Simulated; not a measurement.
**hexagonal La2O3 (0 0 1) on germanium (1 1 1) (film strained to the substrate, faces as cut)**

A periodic stack without vacuum, hexagonal La2O3 (0 0 1) on germanium (1 1 1) (film strained to the substrate, faces as cut): substrate slab Ge8, film La4O5, surface cells [[1, -1], [0, 1]] and [[0, -1], [1, 1]], film strained by +3.4 and +3.4 %, faces Ge/Ge and La/La as cut (like faces can put a slab off its formula).

The start was prepared with a machine-learned potential, and the result is one local minimum, with the in-plane cell held and forces under 0.04 eV/Å; the germanium layers next to one interface (the first four Ge atoms listed) have left the bilayer stacking of diamond-type germanium, so this is not a sharp interface to bulk-like Ge (1 1 1) on both sides.

These are PBE (plane waves to 420 eV, PAW) values and carry that method's errors. No spin–orbit coupling; the runs are not spin-polarised; PBE gaps are too small against experiment. Its k-point mesh 7×7×1, Fermi–Dirac width 0.05 eV.

| Quantity | Result |
|---|---|
| interface area | 14.4 Å² |
| period | 25.05 Å |
| gaps between the outermost planes at the two interfaces | 2.38 and 2.35 Å |
| Ge–La contacts across the interfaces within 1.22 times the sum of covalent radii | 7, mean 3.35 Å |

```
CELL_PARAMETERS angstrom
      4.06688     0.00067     0.22441
     -2.03252     3.52683    -0.13909
      0.58598     1.27776    25.10919
ATOMIC_POSITIONS crystal
  Ge 0.80739 0.37277 0.06183
  Ge 0.10642 0.01314 0.10473
  Ge 0.51554 0.89291 0.16914
  Ge 0.69583 0.33454 0.24628
  Ge 0.00702 0.99285 0.28326
  Ge 0.91363 0.90583 0.38302
  Ge 0.22519 0.56211 0.41686
  Ge 0.15898 0.53195 0.51388
  La 0.76289 0.83574 0.60909
  La 0.35136 0.13173 0.73065
  O  0.97997 0.44745 0.78947
  O  0.70010 0.80594 0.70643
  O  0.41326 0.16135 0.63461
  La 0.60850 0.76268 0.84716
  La 0.19859 0.06143 0.96819
  O  0.54565 0.73199 0.94407
  O  0.25967 0.08869 0.87189
```
